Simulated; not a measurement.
## Effect of biaxial strain +2.50 %, plane normal [111], relaxed out of plane on BaTiO3

Start from BaTiO3 in the cubic perovskite structure (space group Pm-3m, No. 221; a = 3.9699 Å). Axes: x, y, z lie along the cube axes.

Modification: tensile biaxial strain of 2.50 % in the plane normal to [111], as in epitaxy on a mismatched substrate; the out-of-plane cell vector and the atoms relax.

Method: PBEsol (PAW; 420 eV plane waves; no spin-orbit coupling). Γ-centred 8×8×8 mesh, Fermi–Dirac width 0.05 eV.

| quantity | base | changed | shift |
|---|---|---|---|
| space group | Pm-3m (No. 221) | R-3m (No. 166) | – |
| shortest interatomic distance | 1.985 Å | 2.010 Å | +0.025 Å |
| energy relative to the base (free energy F) | 0 meV/atom | +18 meV/atom | +18 meV/atom |
| pressure (mean of the normal stresses, compression positive) | -0.01 GPa | -5.95 GPa | -5.94 GPa |
| band gap | 1.82 eV | 1.60 eV | -0.22 eV |
| gap character | – | indirect, T → Γ | – |
| smallest direct gap | 1.89 eV | 1.63 eV | -0.268 eV |
| electron mass | – | 0.68 mₑ out of plane, 0.53 mₑ in plane (at Γ) | – |
| hole mass | – | 2.5 mₑ out of plane, 1.0 mₑ in plane (at R) | – |
| out-of-plane strain | – | -1.29 % | – |
| ratio −ε⊥/ε∥ | – | 0.52 | – |

Effective masses come from finite differences of ±0.01 Å⁻¹. No phonon test of stability was made. All final runs are without spin polarisation. Many cubic perovskites are stable only at high temperature; tilts and polar distortions were not tested. This is not the structure that BaTiO3 has at room temperature and ambient pressure. k-point labels follow each cell's own Brillouin zone.
